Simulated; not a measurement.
**A computed series for MgS: element substitutions**

Start from MgS in the rock salt structure (space group Fm-3m, No. 225).

```xyz
2
Lattice="0.0000 2.6016 2.6016 2.6016 0.0000 2.6016 2.6016 2.6016 0.0000" Properties=species:S:1:pos:R:3 pbc="T T T"
S      0.0000     0.0000     0.0000
Mg     2.6016     2.6016     2.6016
```

Each row replaces one element on all its sites; cell and atoms are relaxed.

The values are results of r2SCAN (PAW; 500 eV plane waves; spin-orbit coupling left out), not measurements.

```csv
variant,shortest interatomic distance,band gap
base,2.602 Å,3.46 eV
S → I,3.218 Å,zero
S → Si,2.747 Å,zero
Mg → Ba,3.213 Å,2.58 eV
```

No phonon test of stability was made. As relaxed here, MgI and MgSi are hypothetical phases, not in the database extracts checked. The final runs are not spin-polarised. An odd electron count without spin: MgI.
